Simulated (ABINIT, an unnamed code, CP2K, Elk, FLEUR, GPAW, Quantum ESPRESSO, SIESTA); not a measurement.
One structure in several programs: MgSe (F-43m, 2 atoms in the cell)

Self-consistent single point, at a second geometry (lattice scaled by 0.98). First geometry:

```
CELL_PARAMETERS angstrom
      0.00000     2.96893     2.96893
      2.96893     0.00000     2.96893
      2.96893     2.96893     0.00000
ATOMIC_POSITIONS crystal
  Mg 0.00000 0.00000 0.00000
  Se 0.25000 0.25000 0.25000
```

Shared settings, as the unnamed code writes them: kpoints.mp_grid.grid = 7 7 7; scf.occupations.method = fermi_dirac; scf.occupations.width = 0.02 eV. Potentials and cutoffs stand in the table.

```json
[
 {"code": "FLEUR", "model": "PBEsol, all-electron FLAPW (FLEUR), scalar-relativistic valence", "ΔF from the first geometry (meV/atom)": "17.9", "pressure (GPa)": "–", "gap on the mesh (eV)": "2.856", "cutoff": "Kmax 4.5 1/bohr"},
 {"code": "CP2K", "model": "PBEsol, GPW, DZVP-MOLOPT-SR-GTH basis, GTH-PBE potentials (GTH_POTENTIALS)", "ΔF from the first geometry (meV/atom)": "31.9", "pressure (GPa)": "5.16", "gap on the mesh (eV)": "2.635", "cutoff": "grid 1000 Ry"},
 {"code": "SIESTA", "model": "GGA PBEsol, numerical atomic orbitals DZP, PseudoDojo PBEsol standard norm-conserving potentials (rewritten from UPF to PSML)", "ΔF from the first geometry (meV/atom)": "34.7", "pressure (GPa)": "5.47", "gap on the mesh (eV)": "2.863", "cutoff": "grid 350 Ry"},
 {"code": "unnamed code", "model": "PBEsol, PAW files made with PBE", "ΔF from the first geometry (meV/atom)": "14.6", "pressure (GPa)": "3.22", "gap on the mesh (eV)": "2.779", "cutoff": "default"},
 {"code": "Quantum ESPRESSO", "model": "PBEsol, PseudoDojo standard norm-conserving (PBESOL) pseudopotentials", "ΔF from the first geometry (meV/atom)": "14.9", "pressure (GPa)": "3.26", "gap on the mesh (eV)": "2.773", "cutoff": "90 Ry"},
 {"code": "GPAW", "model": "PBEsol, GPAW PAW datasets PBEsol (made by gpaw-setup)", "ΔF from the first geometry (meV/atom)": "15.5", "pressure (GPa)": "3.33", "gap on the mesh (eV)": "2.789", "cutoff": "800 eV"},
 {"code": "Elk", "model": "PBEsol, all-electron FP-LAPW, Elk's shipped species files, APW+lo basis with extra local orbitals", "ΔF from the first geometry (meV/atom)": "25.7", "pressure (GPa)": "–", "gap on the mesh (eV)": "2.733", "cutoff": "rgkmax 8"},
 {"code": "ABINIT", "model": "PBEsol, PAW (JTH v2.0 PBE PAW, files made for PBE)", "ΔF from the first geometry (meV/atom)": "15.1", "pressure (GPa)": "3.19", "gap on the mesh (eV)": "2.788", "cutoff": "544 eV"}
]
```

A dash marks a value that a program does not give, or that is left out as unsure.

Gaps are read on the mesh.

The spread over the programs that give each value: ΔF from the first geometry within 20.1 meV/atom; pressure within 2.28 GPa; gap on the mesh within 0.228 eV.

CP2K and SIESTA use small atom-centred bases, whose incompleteness enters pressures, forces and empty levels differently from a plane-wave cutoff. FLEUR and Elk treat all electrons, but the usual bases taken here (sphere radii, linearisation, local orbitals, empty states) were not tested for convergence, so the values are no reference for the others. The unnamed code's pressure is given at a fixed set of plane waves, as the other plane-wave codes print theirs. In the pressure, CP2K (by 1.92) and SIESTA (by 2.23) lie more than 1 GPa from the median of the plane-wave programs. In the gap, CP2K (by 0.148) lies more than 0.12 eV from the median of the plane-wave programs.

The starting cell comes from a database of computed structures (which also holds hypothetical and non-ambient phases and stackings), without a prior relaxation at this level. For this run, on top of that: lattice scaled by 0.98.

Keys are those of the unnamed code.
